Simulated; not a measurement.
Consider a (110) superlattice of 14 layers of BeTe and 4 of ZnSe (both in the zinc blende type), in-plane lattice that of ZnSe; the cell holds Be14Te14Zn4Se4.

Method: PBE (plane waves to 420 eV, PAW). No spin–orbit coupling; with elements this heavy it can move edges by tenths of an eV. Its k-point mesh 6×4×1, Fermi–Dirac width 0.01 eV.

**Question.** Predict its period and gap.

**Answer.** The period comes out as 35.95 Å, the in-plane lattice vector comes out as 4.054 Å and the strain of bulk BeTe held on this lattice, in plane and along the normal is +1.22 %, then -0.54 %. The PBE gap of the superlattice over the mesh and listed points off it is 1.66 eV. The band offsets comes out as not given, since the middle of a layer isn't like its bulk (the averaged potential bends, or planes rumple or pair).
